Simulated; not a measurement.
**BP, response to strain**

Base system: BP in the zinc blende structure (space group F-43m, No. 216; a = 4.491 Å). Axes: x, y, z lie along the cube axes.

Strains are applied to the cell and any free atomic positions relax.

The values are results of LDA, spin-orbit coupling left out, not measurements.

```tsv
change	band gap	smallest direct gap	gap character
base	1.14 eV	3.43 eV	–
uniaxial strain ε_zz = −3.00 %	0.64 eV	3.18 eV	indirect, Γ → Γ–M (84 % along)
uniaxial strain ε_zz = −2.50 %	0.73 eV	3.22 eV	indirect, Γ → Γ–M (84 % along)
uniaxial strain ε_zz = −2.00 %	0.81 eV	3.26 eV	indirect, Γ → Γ–M (84 % along)
uniaxial strain ε_zz = −1.00 %	0.98 eV	3.34 eV	indirect, Γ → Γ–M (84 % along)
uniaxial strain ε_zz = +0.50 %	1.13 eV	3.39 eV	indirect, Γ → Γ–X (78 % along)
uniaxial strain ε_zz = +1.00 %	1.10 eV	3.36 eV	indirect, Γ → Γ–X (78 % along)
uniaxial strain ε_zz = +2.00 %	1.03 eV	3.29 eV	indirect, Γ → Γ–X (78 % along)
uniaxial strain ε_zz = +2.50 %	1.00 eV	3.26 eV	indirect, Γ → Γ–X (78 % along)
uniaxial strain ε_zz = +3.00 %	0.97 eV	3.23 eV	indirect, Γ → Γ–X (78 % along)
```

Whether these cells are dynamically stable was not tested. k-point labels follow each cell's own Brillouin zone. Band edges are read at sampled k-points, more coarsely spaced in the strained cells than in the base. The position of the conduction-band minimum along its line is therefore rough, the band gaps under tension come out slightly too high, and the small change in band gap from the base to +0.50 % is not resolved.
